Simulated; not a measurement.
Start of a relaxation of (GaAs)4/(MgS)2 zinc blende (110) superlattice on GaAs (MgS held in this type, which need not be the stable form) (the substrate's cell is 0.1 % off cubic on its mesh, so the two in-plane strains differ):

```yaml
crystal:
  lattice:
    - [4.06417, 0.00000, 0.00000]
    - [0.00000, 5.74176, 0.00000]
    - [0.00000, 0.00000, 12.13243]
  atoms:
    - { symbol: Ga, position: [0.00000, 0.00000, 0.00000] }
    - { symbol: As, position: [0.50000, 0.25000, 0.00000] }
    - { symbol: Ga, position: [0.50000, 0.50000, 0.16749] }
    - { symbol: As, position: [0.00000, 0.75000, 0.16749] }
    - { symbol: Ga, position: [0.00000, 0.00000, 0.33498] }
    - { symbol: As, position: [0.50000, 0.25000, 0.33498] }
    - { symbol: Ga, position: [0.50000, 0.50000, 0.50248] }
    - { symbol: As, position: [0.00000, 0.75000, 0.50248] }
    - { symbol: Mg, position: [0.00000, 0.00000, 0.66873] }
    - { symbol: S, position: [0.50000, 0.25000, 0.66873] }
    - { symbol: Mg, position: [0.50000, 0.50000, 0.83375] }
    - { symbol: S, position: [0.00000, 0.75000, 0.83375] }
```

The numbers are results of PBE (plane waves to 420 eV, PAW), not measurements. Spin–orbit coupling is left out. Its k-point mesh 8×6×3, Fermi–Dirac width 0.01 eV.

Held fixed: cell quantities a, b, angles; free forces relaxed under 0.02 eV/Å.

Task: What does it relax into, and how much energy is released?

Result: The energy falls by 0.238 eV, and the end has space group Pmn2_1, which the start had and the run cannot lower.

```yaml
crystal:
  lattice:
    - [4.06417, 0.00000, 0.00000]
    - [0.00000, 5.74176, 0.00000]
    - [0.00000, 0.00000, 12.16423]
  atoms:
    - { symbol: Ga, position: [0.00000, 0.99727, 0.00764] }
    - { symbol: As, position: [0.50000, 0.24059, 0.99808] }
    - { symbol: Ga, position: [0.50000, 0.47638, 0.16819] }
    - { symbol: As, position: [0.00000, 0.72745, 0.16683] }
    - { symbol: Ga, position: [0.00000, 0.97638, 0.33428] }
    - { symbol: As, position: [0.50000, 0.22745, 0.33565] }
    - { symbol: Ga, position: [0.50000, 0.49727, 0.49483] }
    - { symbol: As, position: [0.00000, 0.74059, 0.50439] }
    - { symbol: Mg, position: [0.00000, 0.03013, 0.67127] }
    - { symbol: S, position: [0.50000, 0.27818, 0.66505] }
    - { symbol: Mg, position: [0.50000, 0.53013, 0.83121] }
    - { symbol: S, position: [0.00000, 0.77818, 0.83743] }
```
